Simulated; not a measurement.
**SnTe, response to strain**

The reference is SnTe in the rock salt structure (space group Fm-3m, No. 225; a = 6.409 Å). Axes: x, y, z lie along the cube axes.

Strains are applied to the cell and any free atomic positions relax; under biaxial strain the out-of-plane vector relaxes too; under stress the whole cell relaxes.

Level of theory: PBE (PAW, no spin-orbit coupling), earlier PAW set.

Notes on the quantities. energy relative to the base: free energy F.

```csv
case,band gap,energy relative to the base,volume per atom,space group
base,0.05 eV,0 meV/atom,32.91 Å³,Fm-3m (No. 225)
"biaxial strain +1.55 %, plane normal [001], relaxed out of plane",0.12 eV,+5.5 meV/atom,33.91 Å³,I4/mmm (No. 139)
"biaxial strain −3.24 %, plane normal [111], relaxed out of plane",zero,+14 meV/atom,31.81 Å³,R-3m (No. 166)
"biaxial strain +0.63 %, plane normal [111], relaxed out of plane",zero,+0.5 meV/atom,33.14 Å³,R-3m (No. 166)
isotropic strain +1.49 %,0.17 eV,+7.8 meV/atom,34.40 Å³,Fm-3m (No. 225)
isotropic strain +1.72 %,0.19 eV,+10 meV/atom,34.64 Å³,Fm-3m (No. 225)
uniaxial strain ε_yy = −0.85 %,zero,+0.9 meV/atom,32.63 Å³,I4/mmm (No. 139)
uniaxial strain ε_yy = −0.13 %,zero,0.0 meV/atom,32.87 Å³,I4/mmm (No. 139)
"uniaxial stress, 1 GPa compression along z",zero,+0.8 meV/atom,32.66 Å³,I4/mmm (No. 139)
tensor shear ε_xz = +1.43 %,zero,+1.4 meV/atom,32.90 Å³,Immm (No. 71)
```

Spin-orbit coupling, missing from the scalar runs, can matter with Te. Stability under load was not tested beyond the relaxation. The final runs are not spin-polarised. Gaps under 0.05 eV, about the width of the smearing, are given as zero. A zero or small gap of SnTe can be the functional's error rather than a property of the material.
